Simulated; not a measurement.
Step 2 of the relaxation of Eu on the Si site + C vacancy in 3C silicon carbide, charge +1: positions (Å) and forces (eV/Å). Method: PBE, PAW (plane waves to 420 eV). 2×2×2 shifted k-points, spin-polarised from a moment of 6 μB. The relaxation began from the geometry relaxed at the charge before, with small random moves.

```
63
Lattice="8.7600 0.0000 0.0000 0.0000 0.0000 -8.7600 0.0000 8.7600 0.0000" Properties=species:S:1:pos:R:3:forces:R:3 pbc="T T T"
Eu     0.2202    -0.1666    -0.2106    0.6455   -0.8141   -0.7066
Si    -0.0489     2.2315    -2.1818    0.1653   -0.1724   -0.6132
Si     2.1923     2.2244     0.0304    0.0316    0.1329   -0.1676
Si     2.3085     0.0166    -2.3074   -0.2624    0.2303    0.0855
C      1.0772     3.2766    -1.1019    0.2178    0.2960    0.2195
C      1.0693     1.0794    -3.2783    0.1262    0.0839    0.4308
C      3.2791     1.0927    -1.0767   -0.3944   -0.2736   -0.1084
C      3.2832     3.2756    -3.2891   -0.0616    0.0176    0.1022
Si    -0.0226     4.3747    -0.0063    0.3558   -0.3841    0.4014
Si    -0.0239     6.4652    -2.2800    0.1043    0.1558   -0.2525
Si     2.2745     6.4658     0.0276    0.1455    0.1026   -0.1841
Si     2.1980     4.3595    -2.1987   -0.2362   -0.2518   -0.1387
C      1.1315     5.4443    -3.3310   -0.3480    0.2736    0.6673
C      3.3040     5.4299    -1.1268   -0.1454    0.6764    0.1424
C      3.3156     7.6293    -3.3310   -0.1209   -0.0227    0.5327
Si    -0.0075     0.0083    -4.3914   -0.0054   -0.2059    0.0708
Si    -0.0286     2.2001    -6.5494    0.4570    0.2141   -0.0047
Si     2.1893     2.1955    -4.3804    0.0149    0.0240   -0.0896
Si     2.2052     0.0065    -6.5210   -0.2711    0.4642   -0.1968
C      1.0900     3.3037    -5.4570   -0.2175   -0.0895   -0.0396
C      1.2089     1.2387    -7.5285    0.0386   -0.1528    0.5350
C      3.2942     1.0964    -5.4522    0.0411    0.0157    0.0208
C      3.2901     3.3029    -7.6590    0.0576    0.1086   -0.0832
Si    -0.0137     4.3772    -4.3887    0.0268   -0.1742   -0.0701
Si    -0.0436     6.5550    -6.5439    0.3508    0.2251    0.2084
Si     2.1872     6.5669    -4.4017    0.1957   -0.1958   -0.1712
Si     2.1825     4.3793    -6.5702    0.2041   -0.1600    0.2348
C      1.1001     7.6691    -5.4549   -0.3789   -0.1915   -0.3621
C      1.0821     5.4784    -7.6664   -0.3429    0.0770   -0.2445
C      3.2777     5.4732    -5.4860   -0.0299    0.0324    0.0786
C      3.2746     7.6794    -7.6614   -0.2257   -0.0941   -0.3520
Si     4.3754     0.0039     0.0023    0.3015   -0.0657    0.1431
Si     4.3718     2.1911    -2.1906    0.1705    0.2455   -0.2682
Si     6.5373     2.1975     0.0217    0.1630    0.1444   -0.5981
Si     6.5363     0.0541    -2.1986   -0.5015   -0.6597   -0.3185
C      5.4456     3.3017    -1.0958    0.0782   -0.0562    0.2280
C      5.4362     1.1057    -3.3094    0.0553   -0.1890    0.1465
C      7.5095     1.2249    -1.2289   -0.0642    0.5150    0.7473
C      7.6528     3.3118    -3.3044    0.0369   -0.0225    0.0936
Si     4.3774     4.3729     0.0039    0.0661   -0.1730    0.1234
Si     4.4102     6.5611    -2.1992   -0.3210   -0.1333   -0.0324
Si     6.5299     6.5665     0.0248    0.1104   -0.0584    0.2491
Si     6.5536     4.3745    -2.1958   -0.0096   -0.0642   -0.1085
C      5.4564     7.6579    -1.0962    0.2277    0.3221    0.0038
C      5.4765     5.4725    -3.2893    0.0097   -0.0243    0.0088
C      7.6766     5.4707    -1.0778   -0.3397    0.4141   -0.1587
C      7.6551     7.6796    -3.2839    0.3562    0.0428    0.3903
Si     4.3809     0.0029    -4.3895    0.2050    0.1554   -0.2068
Si     4.3752     2.1982    -6.5635   -0.0532   -0.0868    0.0346
Si     6.5549     2.1938    -4.3806    0.0691    0.0689   -0.0081
Si     6.5540    -0.0062    -6.5592   -0.0515    0.2568    0.1779
C      5.4643     3.2867    -5.4693    0.0185    0.0138   -0.0554
C      5.4629     1.1047    -7.6603   -0.1678   -0.2636    0.1570
C      7.6655     1.1004    -5.4593   -0.4276   -0.0727   -0.1246
C      7.6440     3.2904    -7.6536    0.0813    0.0351   -0.1308
Si     4.3717     4.3777    -4.3844    0.0445    0.0199   -0.0118
Si     4.3703     6.5673    -6.5660    0.2228   -0.2244    0.1520
Si     6.5627     6.5689    -4.3768   -0.1603   -0.1714   -0.2378
Si     6.5545     4.3796    -6.5615   -0.0431   -0.0095    0.0432
C      5.4552     7.6665    -5.4642   -0.0677    0.0434    0.1230
C      5.4385     5.4509    -7.6550    0.1376    0.2449   -0.2304
C      7.6569     5.4579    -5.4543   -0.0687    0.0575    0.0379
C      7.5375     7.5654    -7.5282   -0.2166   -0.2528   -0.3160
```

The cell's energy here lies 0.21 eV above the relaxed end, reached after 8 steps.
